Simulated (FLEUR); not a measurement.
The end of a FLEUR log for Ge (R-3m, 2 atoms in the cell) (DFT, PBE, all-electron FLAPW (FLEUR), scalar-relativistic valence):

```
 Iteration:     1   Distance:      50.82772013 me/bohr^3
 Iteration:     2   Distance:      41.83946777 me/bohr^3
 Iteration:     3   Distance:      11.14254303 me/bohr^3
 Instability in determination of fermi-level,
 doubled temperature broading to continue
 Instability in determination of fermi-level,
 doubled temperature broading to continue
 Instability in determination of fermi-level,
 doubled temperature broading to continue
 Instability in determination of fermi-level,
 doubled temperature broading to continue
 Instability in determination of fermi-level,
 doubled temperature broading to continue
   [... lines left out ...]
 Instability in determination of fermi-level,
 doubled temperature broading to continue
 Instability in determination of fermi-level,
 doubled temperature broading to continue
 Instability in determination of fermi-level,
 doubled temperature broading to continue
 Instability in determination of fermi-level,
 doubled temperature broading to continue
 Instability in determination of fermi-level,
 doubled temperature broading to continue
 Instability in determination of fermi-level,
 doubled temperature broading to continue
 Instability in determination of fermi-level,
 doubled temperature broading to continue
**************FLEUR-Error*****************
Error message: Determination of fermi-level did not converge
Error occurred in subroutine: ef_newton
Hint: change temp. broad., set gauss = T, or use finer k mesh
Error from PE:0/1
 Last known location:
```

Main settings of its input:

- Kmax: 2.25 1/bohr
- GmaxXC: 6.8 1/bohr
- xcFunctional: pbe
- jspins: 1
- l_soc: F
- mode: hist
- fermiSmearingEnergy: 0.00036749 Htr
- mesh (inpgen div1-3): 3 3 3
- inpgen gamma flag: false
- Gmax: 6.8 1/bohr
- numbands: 0
- maxIterBroyd: 15

### Question
What can be behind this stop?

### Answer
The search for the Fermi level failed after the third iteration, so the limit on iterations isn't the cause. The code doubled the broadening again and again without success, so a wider smearing alone is unlikely to help. The likely suspect is the very low Kmax of 2.25 1/bohr, a poor basis for Ge with its 3d electrons in the valence, which can spoil the eigenvalues and the density. Raise Kmax first, to about 3.8 1/bohr, with Gmax and GmaxXC raised alongside. The code's own hint also names a finer k-mesh and Gaussian smearing.

The starting cell has typed, rounded lattice constants, without a prior relaxation at this level. Its lattice was rescaled by up to half a per cent. One atom was moved a little off its site on purpose. Values depend on the basis (sphere radii, cutoffs, local orbitals), which need not be converged.
